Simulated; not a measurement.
ZnTe (I-4m2), PBEsol with spin-orbit coupling, rigid bands: Condition of this run: biaxial stress xx = yy = 2 GPa (compression positive) (the target of the relaxation). band gap 0.98 eV, N_c = 6.56e17 cm⁻³ and N_v = 3.28e18 cm⁻³ at 300 K, conductivity masses along y (a = (0.00, 2.95, 3.12) Å; b = (2.95, 0.00, 3.12) Å; c = (2.95, 2.95, 0.00) Å) of 0.0907 mₑ (electrons) and 0.248 mₑ (holes). Take k_BT = 0.02585 eV.

What thermal injection velocity √(2k_BT/πm) limits a ballistic channel along the direction named?

1.79e7 cm/s for electrons and 1.08e7 cm/s for holes, a ratio of √(m_h/m_e) = 1.65, for dilute carriers.

What built-in voltage has an abrupt junction with N_A = 1e16 and N_D = 1e17 cm⁻³, all dopants ionised?

V_bi = E_g/e − (k_BT/e) ln(N_c N_v/(N_A N_D)) = 0.98 − 0.02585 × 7.67 = 0.78 V. It follows the computed gap one for one.

Find the intrinsic carrier density and the intrinsic Fermi level.

n_i = √(N_c N_v) exp(−E_g/2k_BT) = 1.47e18 × exp(−18.95) = 8.6e9 cm⁻³. The level lies (k_BT/2) ln(N_v/N_c) = 21 meV from mid-gap (positive towards the conduction band). Each 0.1 eV added to the gap lowers n_i by a factor of 6.9.

Rigid, parabolic bands with the computed gap; masses take one relaxation time for all states.
